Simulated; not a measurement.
KMgF3: stress against strain

KMgF3 (cubic perovskite, Pm-3m, 13.327 Å³/atom at rest) under an equal strain ε in the (001) plane with the normal axis free, as in a coherent film. PBE in a plane-wave DFT program (PAW, default set), 420 eV, 8×8×8 Γ-centred mesh, Fermi-Dirac smearing 0.05 eV; ions are relaxed within the symmetry of each cell. Stress is positive for a compressed cell.

Here s stands for strain and y for stress xx.

```csv
strain (%),stress xx (GPa)
-1.20,1.74
-0.60,0.84
0.00,0.01
0.60,-0.78
1.20,-1.52
3.00,?
```

Fit y of the 5 rows that show it with a straight line. Means: s 0, y 0.058. About the means, the sum of products is -4.8840 and the sum of squares of s is 3.6000; the slope is their ratio. Least squares gives y = 0.058 - 1.3567·s. Residuals (row less fit): 0.054, -0.032, -0.048, -0.024, 0.050; standard error 0.056 (degrees of freedom: 3). The slope gives the biaxial elastic modulus of this plane = 136 ± 3 GPa.

Problem. What does the fit predict for y at s = 3.00, and how far is the calculated value from it?

Solution. y = 0.058 - 1.3567 × 3.0 = -4.012 GPa. The calculation gives -3.46 GPa, 0.552 GPa above the prediction (10.6 % of the range of y in the table once this value is filled in). The row lies outside the fitted rows, so this is an extrapolation. From the scatter of the fitted rows alone, a prediction at this place has a standard error of 0.107 GPa, so the miss is 5.2 times that.

One order more, fitted to all 11 runs of the series, follows each within 0.02, so the miss is the next term of a smooth law. The primitive cell can neither tilt nor turn polar against its symmetry, as such crystals can under strain. Rows are the converged runs of the series near zero and its far end; series whose fitted rows scatter by over a few per cent of the range, as at a crossing or softening among them, aren't shown in this form. Most that stay on the fit to the last digits aren't either.
